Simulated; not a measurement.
A 64-atom cell of Mo on the Si site in Mo3Si (Pm-3n), charge 0, off equilibrium (a step of a relaxation). Computed with PBE, PAW (plane waves to 420 eV). 4×4×4 shifted k-points, no spin polarisation. The relaxation began from host sites. No random moves were made, so the site's symmetry is held.

```
64
Lattice="9.812 0.000 0.000 0.000 9.812 0.000 0.000 0.000 9.812" Properties=species:S:1:pos:R:3 pbc="T T T"
Mo     0.000     0.000     0.000
Si     2.458     2.458     2.458
Mo     0.000     2.547     1.241
Mo     0.000     2.440     3.682
Mo     1.241     0.000     2.547
Mo     2.547     1.241     0.000
Mo     2.440     3.682     0.000
Mo     3.682     0.000     2.440
Si     0.000     0.000     4.906
Si     2.458     2.458     7.354
Mo     0.000     2.440     6.130
Mo     0.000     2.547     8.571
Mo     1.241     0.000     7.265
Mo     2.475     1.233     4.906
Mo     2.457     3.684     4.906
Mo     3.682     0.000     7.372
Si     0.000     4.906     0.000
Si     2.458     7.354     2.458
Mo     0.000     7.265     1.241
Mo     0.000     7.372     3.682
Mo     1.233     4.906     2.475
Mo     2.440     6.130     0.000
Mo     2.547     8.571     0.000
Mo     3.684     4.906     2.457
Si     0.000     4.906     4.906
Si     2.458     7.354     7.354
Mo     0.000     7.372     6.130
Mo     0.000     7.265     8.571
Mo     1.233     4.906     7.337
Mo     2.457     6.128     4.906
Mo     2.475     8.579     4.906
Mo     3.684     4.906     7.355
Si     4.906     0.000     0.000
Si     7.354     2.458     2.458
Mo     4.906     2.475     1.233
Mo     4.906     2.457     3.684
Mo     6.130     0.000     2.440
Mo     7.265     1.241     0.000
Mo     7.372     3.682     0.000
Mo     8.571     0.000     2.547
Si     4.906     0.000     4.906
Si     7.354     2.458     7.354
Mo     4.906     2.457     6.128
Mo     4.906     2.475     8.579
Mo     6.130     0.000     7.372
Mo     7.337     1.233     4.906
Mo     7.355     3.684     4.906
Mo     8.571     0.000     7.265
Si     4.906     4.906     0.000
Si     7.354     7.354     2.458
Mo     4.906     7.337     1.233
Mo     4.906     7.355     3.684
Mo     6.128     4.906     2.457
Mo     7.372     6.130     0.000
Mo     7.265     8.571     0.000
Mo     8.579     4.906     2.475
Si     4.906     4.906     4.906
Si     7.354     7.354     7.354
Mo     4.906     7.355     6.128
Mo     4.906     7.337     8.579
Mo     6.128     4.906     7.355
Mo     7.355     6.128     4.906
Mo     7.337     8.579     4.906
Mo     8.579     4.906     7.337
```

Q: Which atoms (counted from 1) feel the largest forces, and how much energy is released by the end of this relaxation?

A: 
| atom | Fx | Fy | Fz | size (eV/Å) |
|---|---|---|---|---|
| Mo3 | 0.00 | -0.93 | -0.06 | 0.93 |
| Mo5 | -0.06 | 0.00 | -0.93 | 0.93 |
| Mo6 | -0.93 | -0.06 | 0.00 | 0.93 |
| Mo12 | 0.00 | -0.93 | 0.06 | 0.93 |
| Mo13 | -0.06 | 0.00 | 0.93 | 0.93 |
| Mo28 | 0.00 | 0.93 | 0.06 | 0.93 |
| Mo23 | -0.93 | 0.06 | 0.00 | 0.93 |
| Mo19 | 0.00 | 0.93 | -0.06 | 0.93 |
| Mo55 | 0.93 | 0.06 | 0.00 | 0.93 |
| Mo48 | 0.06 | 0.00 | 0.93 | 0.93 |
| Mo38 | 0.93 | -0.06 | 0.00 | 0.93 |
| Mo40 | 0.06 | 0.00 | -0.93 | 0.93 |
Relaxation lowers the energy by 0.35 eV.
